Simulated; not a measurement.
The reference is GaSb in the zinc blende structure (space group F-43m, No. 216; a = 6.1324 Å).

The other end (x = 1) is GaB in the zinc blende structure (space group F-43m, No. 216; a hypothetical phase, not in the database extracts checked): 14.77 Å³/atom, gap zero; this end may not be an ambient phase.

Computed with Kohn–Sham DFT with the r2SCAN functional, run with PAW and 500 eV plane waves, without spin-orbit coupling.

B replaces a fraction x of Sb; each row is one arrangement (x, atoms in the cell, starting space group or random), fully relaxed.

One change was made to it. Results:

```csv
quantity,base,after
mixing energy (to 0.01 eV only: unlike meshes or grids) (against an end that may be hypothetical),–,-0.08 eV/atom
band gap,0.41 eV,zero
mean first-shell distances,–,"Sb–Ga 2.770 Å (end compound 2.655 Å), B–Ga 2.154 Å (end compound 2.125 Å)"
volume per atom,28.83 Å³,16.29 Å³
```

### Question
Which change produced these results?
A. x(B) = 0.25, 8 atoms, P-43m
B. x(B) = 0.75, 8 atoms, Pmm2
C. x(B) = 0.5, 8 atoms, I-42d

### Answer
B, x(B) = 0.75, 8 atoms, Pmm2. For comparison, the mean first-shell distances in the other runs: x(B) = 0.25, 8 atoms, P-43m gives Sb–Ga 2.684 Å (end compound 2.655 Å), B–Ga 2.079 Å (end compound 2.125 Å); x(B) = 0.5, 8 atoms, I-42d gives Sb–Ga 2.729 Å (end compound 2.655 Å), B–Ga 2.091 Å (end compound 2.125 Å); x(B) = 0.75, 8 atoms, Cm gives Sb–Ga 2.795 Å (end compound 2.655 Å), B–Ga 2.162 Å (end compound 2.125 Å).

These are small ordered cells, not random alloys; other orderings at the same x differ. Spin-orbit coupling, missing from the scalar runs, can matter with Sb. Whether these cells are dynamically stable was not tested. The final runs are not spin-polarised. Under x(B) = 0.75, 8 atoms, Pmm2 the cell changed shape so far that it is another structure.
